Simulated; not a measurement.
This concerns the strain energy of Ge, cell A over cell B. The value is E(A) − E(B), in meV per atom.

A: Ge (diamond, Fd-3m), 2 atoms in the cell, k-point mesh 12×12×12 on the run's own vectors.
```
Ge
1.0
    2.03697     2.03697    -2.88013
   -2.03697     2.03697     2.88013
    2.03697    -2.03697     2.88013
Ge
2
Direct
  0.00000   0.00000   0.00000
  0.50000   0.75000   0.25000
```

B: Ge (diamond, Fd-3m), 2 atoms in the cell, strained: lattice held at the given values, k-point mesh 9×9×9 on the run's own vectors.
```xyz
2
Lattice="4.0127 0.0000 0.0000 2.0064 3.4751 0.0000 2.0064 1.1584 3.2764" Properties=species:S:1:pos:R:3 pbc="T T T"
Ge     4.0127     2.3167     1.6382
Ge     6.0191     3.4751     2.4573
```

Plane-wave PAW calculations with the program, its default PAW set, cutoff 420 eV, 500 eV for r2SCAN. The structures are at rest with PBE, within the held lattices; other levels are single points on them. HSE06 runs on coarser k-point meshes, mended by the PBE difference between the two meshes. Neutral cells; Fermi-Dirac smearing of at most 0.05 eV in the solids, energies taken to zero width. The lattices are those relaxed with PBE or held as stated, so at other levels the solids can be strained, which adds to the spread. A dispersion term (D3(BJ), or D4 for r2SCAN) was computed beside these levels and is taken off wherever the name lacks it. Nuclei at rest; no vibrational terms. The state moves with the level: B is free of partly filled levels with HSE06 but metallic or partly filled with PBE.

### Question
Predict the value from PBE.

### Answer
-12 meV/atom for A less B, so Ge (diamond, Fd-3m) (A) lies lower.

### Question
List the value at the remaining levels and say how far they part.

### Answer
| Functional | value (meV/atom) | less PBE |
|---|---|---|
| r2SCAN | 8 | 20 |
| HSE06 | 11 | 23 |

The levels span 23 meV/atom, from PBE (-12) to HSE06 (11). They disagree on the sign.
